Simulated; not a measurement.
Cell and atoms of liquid or glassy (it is in mid-quench) W$_{16}$Si$_{12}$N$_{24}$: The frame is taken from the quench, at a set temperature of 2392 K (mean kinetic temperature of the ramp that ends there 2756 K), run with the CHGNet potential and a short-range wall. N atoms were pushed apart under 1.9 Å during the dynamics, to hinder bonds among them. The volume is set by the preparation, not predicted. It is a model cell: composition and starting density were chosen by hand, and all elements were melted together. Formal charges leave 72 electrons over. Levels lie close to the Fermi energy in this frame, and no moments were tried. The stretch lasted under a few ps.

```xyz
52
Lattice="8.4288 0.0000 0.0000 0.0000 8.4288 0.0000 0.0000 0.0000 8.4288" Properties=species:S:1:pos:R:3 pbc="T T T"
W      3.7401     8.2244     0.6120
W      2.4713     8.2859     6.4360
W      4.1697     5.4616     1.6345
W      1.2120     7.8989     1.2518
W      8.0311     4.2762     2.0500
W      4.9230     3.7422     4.1196
W      8.1357     8.2399     4.4613
W      5.5707     2.7955     1.4910
W      6.6231     2.0327     7.2405
W      1.5903     4.8267     8.1962
W      5.3894     6.3698     4.7818
W      8.3678     7.0710     6.7984
W      7.2813     6.7805     2.0979
W      3.4686     2.5528     8.2058
W      2.5887     7.7299     4.1037
W      1.4801     5.7071     3.1428
Si     5.2109     3.9212     6.8402
Si     4.9853     0.3402     3.6713
Si     7.6793     5.0479     7.7361
Si     1.9987     3.3243     1.9391
Si     7.4262     5.3556     4.2370
Si     2.1170     1.8180     4.9730
Si     5.8982     7.6584     7.9700
Si     7.0940     3.0659     4.7652
Si     2.4969     4.4619     5.1692
Si     0.5447     1.8966     6.4721
Si     8.0284     1.4912     2.3095
Si     3.6047     6.3447     7.3394
N      5.4175     2.3986     5.6908
N      7.6353     0.6263     6.2470
N      3.5864     3.6557     1.4435
N      4.9521     1.3434     0.2230
N      0.9723     6.9368     5.1981
N      1.6187     1.5061     1.9246
N      4.7393     1.9108     2.9800
N      5.4364     7.3080     1.0547
N      3.5619     5.4230     3.7351
N      6.7104     0.1716     3.0703
N      1.4273     1.0180     7.7329
N      7.8772     8.1451     0.0103
N      7.4534     2.6640     0.8116
N      6.1758     6.2194     7.0312
N      3.9690     5.3113     5.7517
N      7.8165     3.6389     6.3534
N      2.9863     7.4396     2.2184
N      2.9129     3.1702     4.2181
N      1.7165     3.7182     6.4379
N      0.7177     5.9800     1.3945
N      6.1100     4.7736     1.6750
N      1.9431     6.4699     7.1714
N      4.3035     7.9121     5.4036
N      0.0263     2.0136     4.2017
```

Computed with PBE, scalar-relativistic without spin-orbit coupling (plane waves to 420 eV, PAW). Sampling: one k-point at (1/4, 1/4, 1/4); Fermi-Dirac width 0.1 eV; no spin polarisation. One k-point is coarse where levels lie close to the Fermi energy, as here: forces can move by some tenths of an eV/Å on a denser mesh.

Question: What static pressure (without the ions' kinetic part) does the frame have on this sampling and cutoff?

Answer: 11.14 GPa

Question: Which atoms bear the largest forces, and how large is the r.m.s. force component?

Answer: W4 (6.41 eV/Å along [-0.46, 0.89, -0.01]), N36 (5.50 eV/Å along [0.03, -0.53, 0.85]), N47 (4.72 eV/Å along [0.12, -0.11, 0.99]), N43 (4.70 eV/Å along [0.17, -0.27, 0.95]), W2 (4.48 eV/Å along [-0.08, 0.47, 0.88]), W9 (4.40 eV/Å along [-0.48, -0.27, 0.83]), Si19 (4.27 eV/Å along [-0.60, -0.75, -0.26]), N37 (4.12 eV/Å along [0.35, 0.28, -0.90]). The r.m.s. component is 1.72 eV/Å.
